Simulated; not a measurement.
**Several settings converged on Au (P-1, 2 atoms in the cell)**

```
Au
1.0
    2.82957     0.00000     0.00000
   -0.01302     2.83428     0.00000
   -1.14359    -1.19134     4.94864
Au
2
Direct
  0.32714   0.33404   0.72594
  0.67286   0.66596   0.27406
```

Base method: LDA (PW92), default PAW files made with PBE (plane waves).

Base settings: basis.ecutwfc = 420 eV; kpoints.mp_grid.grid = 12 12 7; hamiltonian.xc = lda; hamiltonian.pseudopotentials = {kind: paw} (the program's default PAW files); scf.occupations.method = gaussian; scf.occupations.width = 0.1 eV.

Core times come from one kind of shared machine, to one figure; runs under 30 s give none.

**Zone-centre phonons against the cutoff**

In this ladder: phonons.method = dfpt.

The mesh stays at the base's, so the ladder's end is converged at best in this setting alone.

Frequencies are those of the unrelaxed cell, without the LO-TO term of polar crystals.

Only quantities that move along the ladder and can be compared are tabulated.

```tsv
basis.ecutwfc	highest zone-centre frequency (cm⁻¹)	core time / last (rough)
210 eV	78.3	0.2
250 eV	137.3	0.2
295 eV	122.6	0.3
355 eV	121.1	0.4
420 eV	121.2	0.5
505 eV	121.2	0.5
630 eV	121.2	1
```

Coarsest basis.ecutwfc that holds the highest zone-centre frequency within 10 cm⁻¹ of the last step, with all finer ones: 295 eV, at about 0.3 of the last step's time; the step before is off by 16 cm⁻¹.

**Zone-centre phonons against the mesh**

In this ladder: phonons.method = dfpt.

Frequencies are those of the unrelaxed cell, without the LO-TO term of polar crystals.

Only quantities that move along the ladder and can be compared are tabulated.

| kpoints.mp_grid.grid | highest zone-centre frequency (cm⁻¹) | core time / last (rough) |
|---|---|---|
| 3 3 2 | 109.8 | – |
| 4 4 2 | 128.2 | – |
| 5 5 3 | 122.5 | – |
| 6 6 4 | 125.0 | – |
| 7 7 4 | 121.0 | – |
| 9 9 5 | 122.2 | 0.06 |
| 11 11 7 | 122.3 | 0.1 |
| 17 17 10 | 121.7 | 1 |

Coarsest kpoints.mp_grid.grid that holds the highest zone-centre frequency within 5 cm⁻¹ of the last step, with all finer ones: 5 5 3; the step before is off by 6.5 cm⁻¹.

**The force threshold of a relaxation**

On Au (P-1, 2 atoms in the cell): one atom moved by 0.15 angstrom.

In this ladder: relax = atoms. Core times scatter here by about a factor of two between runs with equally many relaxation steps, so they don't show what a looser threshold saves; the step counts are the better guide.

The mesh stays at the base's, so the ladder's end is converged at best in this setting alone.

Only quantities that move along the ladder and can be compared are tabulated.

```tsv
relax.f_tol	free energy less the last step's (meV/atom)	largest force left (eV/Å)	relaxation steps	core time / last (rough)
0.2 eV/Å	0.22	0.0466	3	0.6
0.1 eV/Å	0.22	0.0466	4	0.5
0.05 eV/Å	0.22	0.0466	4	0.6
0.03 eV/Å	0.03	0.0047	4	0.4
0.02 eV/Å	0.03	0.0047	4	0.3
0.005 eV/Å	0.00	0.0004	7	0.8
0.001 eV/Å	0.00	0.0002	6	1
```

Coarsest relax.f_tol that holds the largest force left within 0.02 eV/Å of the last step, with all finer ones: 0.03 eV/Å; the step before is off by 0.046 eV/Å.

Coarsest relax.f_tol that holds the free energy within 0.1 meV/atom of the last step, with all finer ones: 0.03 eV/Å; the step before is off by 0.22 meV/atom.

Two neighbours can agree and both be off: 0.2 eV/Å and 0.1 eV/Å differ by 0.00 meV/atom in the free energy, yet lie about 0.22 meV/atom from the last step.

On the base run: this triclinic cell is a hypothetical form of gold, not its stable fcc phase, so the frequencies aren't those of ordinary gold. It comes from a database of computed structures, without a prior relaxation at this level. Its lattice was rescaled by up to half a per cent. In the base run, with a pressure of about -13 GPa the cell is away from its equilibrium volume at this level.

Left out of this page: 1 run of the series stopped by limits of time or memory.

Keys are those of the program.
